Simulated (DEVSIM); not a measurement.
**abrupt GaP n-p junction**

Device: abrupt GaP n-p junction, at 300 K.

| layer (left to right) | material | thickness (μm) | Nd (cm⁻³) | Na (cm⁻³) | τn (s) | τp (s) |
|---|---|---|---|---|---|---|
| 1 | GaP | 0.520 | 5.4e16 | - | 1.3e-7 | 1.3e-7 |
| 2 | GaP | 0.930 | - | 1.9e16 | 1.3e-7 | 1.3e-7 |

Left contact: ohmic. Right contact: ohmic. Voltage is applied to the left contact. Recombination: SRH at mid-gap, Auger. Mobility is constant in doping.

This is a model device: material constants are rounded textbook-type values typed into the input, and sizes, dopings and lifetimes were drawn at random. Values at 300 K.

| parameter | GaP |
|---|---|
| gap (eV) | 2.26 |
| affinity (eV) | 3.8 |
| permittivity | 11.1 |
| Nc (cm⁻³) | 1.8e19 |
| Nv (cm⁻³) | 1.9e19 |
| μn (cm²/Vs) | 250 |
| μp (cm²/Vs) | 150 |
| Cn (cm⁶/s) | 1e-30 |
| Cp (cm⁶/s) | 1e-30 |

DEVSIM, 1D drift-diffusion, Boltzmann statistics, complete ionisation; no tunnelling, impact ionisation, image-force lowering or self-heating.

Potential step across the device at zero bias: 1.931 V
Largest field in the device at zero bias: 93000 V/cm
Dark forward voltage at 1 A/cm²: 1.756 V
Dark forward voltage at 100 A/cm²: 1.885 V

Dark forward current:

(V (V), J (A/cm²)): (-0.50, -2.4e-14); (-0.70, -1.2e-12); (-0.75, -3.3e-12); (-0.80, -8.9e-12); (-0.85, -2.4e-11); (-0.90, -6.4e-11); (-0.95, -1.7e-10); (-1.00, -4.7e-10); (-1.05, -1.3e-9); (-1.10, -3.5e-9); (-1.15, -9.5e-9); (-1.20, -2.6e-8); (-1.25, -7.4e-8); (-1.30, -2.2e-7); (-1.40, -2.7e-6); (-1.45, -1.2e-5); (-1.50, -6.6e-5); (-1.55, -0.00041); (-1.60, -0.0026); (-1.65, -0.018); (-1.70, -0.12); (-1.75, -0.81); (-1.80, -5.4); (-1.85, -34); (-1.90, -160); (-1.95, -510); (-2.00, -1200); (-2.05, -2100)

Small-signal capacitance in reverse bias (quasi-static):

| V (V) | C (nF/cm²) |
|---|---|
| 0.2 | 23.1 |
| 0.5 | 21.6 |
| 1 | 19.6 |
| 1.5 | 18.1 |
| 2 | 16.9 |
| 3 | 15.1 |
| 4 | 13.7 |
| 5 | 12.7 |
| 6.5 | 11.5 |
| 8 | 10.6 |
| 10 | 9.65 |
